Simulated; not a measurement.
# Pd, response to strain

Base system: Pd in the fcc (Cu type) structure (space group Fm-3m, No. 225; a = 3.878 Å; relaxed with 0.1 eV smearing). Axes: x, y, z lie along the cube axes.

Strains are applied to the cell and any free atomic positions relax; under biaxial strain the out-of-plane vector relaxes too.

The values are results of PBEsol (PAW; 420 eV plane waves; no SOC), not measurements.

Candidates:
(a) biaxial strain +2.50 %, plane normal [111], relaxed out of plane
(b) biaxial strain −2.08 %, plane normal [111], relaxed out of plane
(c) biaxial strain −1.25 %, plane normal [111], relaxed out of plane
(d) biaxial strain +1.25 %, plane normal [111], relaxed out of plane

Order them by out-of-plane strain, highest first.

(b) biaxial strain −2.08 %, plane normal [111], relaxed out of plane (+1.94 %), (c) biaxial strain −1.25 %, plane normal [111], relaxed out of plane (+1.15 %), (d) biaxial strain +1.25 %, plane normal [111], relaxed out of plane (-1.12 %), (a) biaxial strain +2.50 %, plane normal [111], relaxed out of plane (-2.21 %)

Stability against distortions was not tested. The final runs are not spin-polarised. Pd lies near a magnetic instability that expansion can trigger; it was not tested.
